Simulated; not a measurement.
**Refining one setting for Zn3N2 (Ia-3, 40 atoms in the cell)**

```
CELL_PARAMETERS angstrom
     -4.78392     4.78392     4.78392
      4.78392    -4.78392     4.78392
      4.78392     4.78392    -4.78392
ATOMIC_POSITIONS crystal
  N  0.50000 0.50000 0.50000
  N  0.50000 0.00000 0.00000
  N  0.00000 0.00000 0.50000
  N  0.00000 0.50000 0.00000
  N  0.25000 0.71650 0.46650
  N  0.75000 0.78350 0.03350
  N  0.46650 0.25000 0.71650
  N  0.03350 0.75000 0.78350
  N  0.71650 0.46650 0.25000
  N  0.78350 0.03350 0.75000
  N  0.75000 0.28350 0.53350
  N  0.25000 0.21650 0.96650
  N  0.53350 0.75000 0.28350
  N  0.96650 0.25000 0.21650
  N  0.28350 0.53350 0.75000
  N  0.21650 0.96650 0.25000
  Zn 0.53610 0.77370 0.54340
  Zn 0.73030 0.99270 0.95660
  Zn 0.76970 0.72630 0.26240
  Zn 0.96390 0.50730 0.23760
  Zn 0.54340 0.53610 0.77370
  Zn 0.95660 0.73030 0.99270
  Zn 0.26240 0.76970 0.72630
  Zn 0.23760 0.96390 0.50730
  Zn 0.77370 0.54340 0.53610
  Zn 0.99270 0.95660 0.73030
  Zn 0.72630 0.26240 0.76970
  Zn 0.50730 0.23760 0.96390
  Zn 0.46390 0.22630 0.45660
  Zn 0.26970 0.00730 0.04340
  Zn 0.23030 0.27370 0.73760
  Zn 0.03610 0.49270 0.76240
  Zn 0.45660 0.46390 0.22630
  Zn 0.04340 0.26970 0.00730
  Zn 0.73760 0.23030 0.27370
  Zn 0.76240 0.03610 0.49270
  Zn 0.22630 0.45660 0.46390
  Zn 0.00730 0.04340 0.26970
  Zn 0.27370 0.73760 0.23030
  Zn 0.49270 0.76240 0.03610
```

Level of theory: LDA (PW92), PAW files made with PBE (plane waves).

The starting cell was generated: these elements placed on a structure prototype, without a prior relaxation; it need not be a known phase or ordering of this composition. Its lattice was rescaled by a random factor within 2.5 % of one. The program's pressure includes its estimate of the finite-basis (Pulay) stress.

Held fixed: kpoints.mp_grid.shift = 0.5 0.5 0.5; hamiltonian.xc = lda; hamiltonian.pseudopotentials = {kind: paw} (the program's default PAW files); scf.occupations.method = fermi_dirac; scf.occupations.width = 0.1 eV.

ΔF is the free energy per atom less that of the last row (10 10 10).

| kpoints.mp_grid.grid | ΔF (meV/atom) | pressure (GPa) | largest force (eV/Å) | k-points | iterations |
|---|---|---|---|---|---|
| 1 1 1 | -3.5 | 0.72 | 0.994 | 1 | 10 |
| 2 2 2 | -0.55 | 0.81 | 0.874 | 2 | 10 |
| 3 3 3 | -0.07 | 0.81 | 0.870 | 4 | 10 |
| 4 4 4 | 0.00 | 0.81 | 0.869 | 7 | 10 |
| 5 5 5 | 0.01 | 0.81 | 0.868 | 11 | 10 |
| 6 6 6 | 0.00 | 0.82 | 0.868 | 17 | 10 |
| 7 7 7 | -0.01 | 0.82 | 0.868 | 24 | 10 |
| 8 8 8 | 0.00 | 0.82 | 0.868 | 34 | 10 |
| 10 10 10 | 0.00 | 0.82 | 0.868 | 60 | 12 |

Energy within 1 meV/atom of the last row: from kpoints.mp_grid.grid = 2 2 2 on; the one before it is off by 3.5 meV/atom.

Pressure within 0.05 GPa of the last row: from kpoints.mp_grid.grid = 2 2 2 on; the one before it is off by 0.098 GPa. The value it settles on is 0.82 GPa at this level of theory and with the other settings as held.

Left out of this page: 1 run of the series stopped by limits of time or memory.

Keys are those of the program.
